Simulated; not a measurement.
The reference is KNbO₃ (space group P4mm, No. 99; a = 3.969 Å, c = 4.067 Å).

Now apply this change: a hydrostatic pressure of 1.5 GPa.

Levels (PAW): PBEsol (420 eV, no spin-orbit coupling); r2SCAN (500 eV, no spin-orbit coupling); HSE06 (420 eV, scalar-relativistic without spin-orbit coupling).

At the geometry relaxed with PBEsol, these levels gave the following band gaps, in shuffled order: (a) 2.02 eV, (b) 1.58 eV, (c) 2.92 eV.

### Question
Match each gap to its level.

### Answer
(a) r2SCAN; (b) PBEsol; (c) HSE06.

Single points use the geometry relaxed with PBEsol. The hybrid gap comes from the SCF mesh plus the semilocal run's edge points and a few special points and is an upper bound. Load acts through the strain it causes; cell and atoms are relaxed under it. Stability against distortions was not tested. This is not the structure that KNbO3 has at room temperature and ambient pressure.
